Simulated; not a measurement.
The starting structures come from a database of crystals and need not be the phases stable at ambient conditions.

 Where the default PAW files enter, the runs use the earlier of the program's two default sets.

Data:

```
CdTe
1.0
    4.67575     0.00000     0.00000
    0.00000     7.63690     0.00000
    2.29233     0.00000     4.07528
Cd Te
2 2
Direct
  0.84847   0.00017   0.84847
  0.15153   0.50017   0.15153
  0.18219   0.12483   0.18219
  0.81781   0.62483   0.81781
```

Space group of this cell: Cmc2_1. The cell is taken as given; by r2SCAN its mean pressure is -1.2 GPa.

All values below come from r2SCAN (plane waves, PAW).

The current runs along the normal of the first two printed vectors; no spin-orbit coupling. Scaled by the factor s: all lengths (ions clamped). The meshes follow the cell: 8×4×8 and 8×4 across at s = 0.98, 8×4×8 and 6×4 across at s = 1.00, 8×4×8 and 6×4 across at s = 1.02.

```csv
s,mean pressure (GPa),band gap (eV)
0.98,1.2,1.31
1.00,-1.2,1.10
1.02,-3.0,?
```

### Question
Take the slope of the band gap against ln s from the two given rows, extrapolate to s = 1.02, and say what the run there gives.

### Answer
Slope = (1.31 − 1.10) / ln 0.98 = -10.4 eV. The line gives 1.10 + (-10.4) × ln 1.02 = 0.89 eV. The run gives 0.91 eV, which agrees with the line within the rounding of the printed gaps.
